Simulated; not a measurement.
Base system: ZnS in the wurtzite structure (space group P6_3mc, No. 186; a = 3.806 Å, c = 6.245 Å). Axes: x lies along a and z along c of the hexagonal cell.

Calculations: unnamed code, r2SCAN, PAW, cutoff 500 eV, no spin-orbit coupling.

One change was made to it. Results:

```csv
quantity,base,after
band gap,2.78 eV,2.96 eV
"valence-band top at Γ (three highest levels, from the VBM)","0.00, 0.00, -0.08 eV","0.00, 0.00, -0.09 eV"
"pressure (mean of the normal stresses, compression positive)",0.00 GPa,3.18 GPa
```

Question: Name the change that was made.
A) tensor shear ε_yz = −0.98 %
B) isotropic strain −2.71 %
C) isotropic strain −2.62 %
D) isotropic strain −1.24 %
E) biaxial strain +2.28 %, plane normal [001]

Answer: D, isotropic strain −1.24 %. For comparison, the band gap in the other runs: isotropic strain −2.71 % gives 3.18 eV; biaxial strain +2.28 %, plane normal [001] gives 2.63 eV; isotropic strain −2.62 % gives 3.16 eV; tensor shear ε_yz = −0.98 % gives 2.76 eV.

Whether these cells are dynamically stable was not tested.
